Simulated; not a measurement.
For SiS2 (I-42d, No. 122, 6 atoms in the cell; start COD 1528804; the formula has other measured phases), PBE (PAW) gives:

```
Quantity                              Result
------------------------------  ------------
equilibrium lattice constant a       5.652 Å
c axis length                        8.717 Å
cohesive energy                 4.19 eV/atom
```

### Question
What does r²SCAN (plane waves, PAW) give for the same quantities?

### Answer

- lattice constant a: 5.554 Å (drops by 1.7 %)
- lattice parameter c: 8.699 Å (shrinks by 0.2 %)
- cohesive energy: 4.26 eV/atom (rises by 0.07 eV/atom)

Changes are worked out from the printed values.

Unless a cell is named, each level is at its own relaxed cell (PBE 23.21, r²SCAN 22.36 Å³/atom).

Caveats: the relaxation could not lower the start's symmetry, so the cell can be a saddle point above a distorted one (PBE, r²SCAN). The program's density-functional and Hartree–Fock values are scalar-relativistic unless marked +SOC, with PAW data made under PBE.
